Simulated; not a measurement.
# PbTiO3 in the cubic perovskite structure (space group Pm-3m, No. 221)

PbTiO3 is taken in the cubic space group Pm-3m (No. 221), the cubic perovskite structure, Pearson symbol cP5. Lattice parameters: a = 3.967 Å, b = 3.967 Å, c = 3.967 Å, α = 90.00°, β = 90.00°, γ = 90.00°. Pb on 1a sees 12 O at 2.805 Å (cuboctahedral). Ti on 1b has 6 O at 1.983 Å (octahedral). O on 3c sees 2 Ti at 1.983 Å and 4 Pb at 2.805 Å (octahedral). (Neighbours: up to the widest gap in distance over summed covalent radii, below 1.35, at either atom; cation-cation and far metal-metal contacts left out.)

The values are results of Kohn–Sham DFT with the PBE functional, run with PAW and 420 eV plane waves, no spin-orbit coupling, earlier PAW set, not measurements. Γ-centred 8×8×8 mesh, Fermi–Dirac width 0.05 eV.

```yaml
volume_per_atom: 12.48 Å³
density: 8.06 g/cm³
band_gap: 1.66 eV, indirect, X → Γ
Lowest conduction-band minima above the VBM: Γ 1.66 eV
total_energy: -3222.954 eV/atom (σ→0; compares only within this code and set-up)
```

Spin-orbit coupling, missing from the scalar runs, can matter with Pb. Stability against distortions was not tested. All final runs are without spin polarisation. Many cubic perovskites are stable only at high temperature; tilts and polar distortions were not tested. This is not the structure that PbTiO3 has at room temperature and ambient pressure.
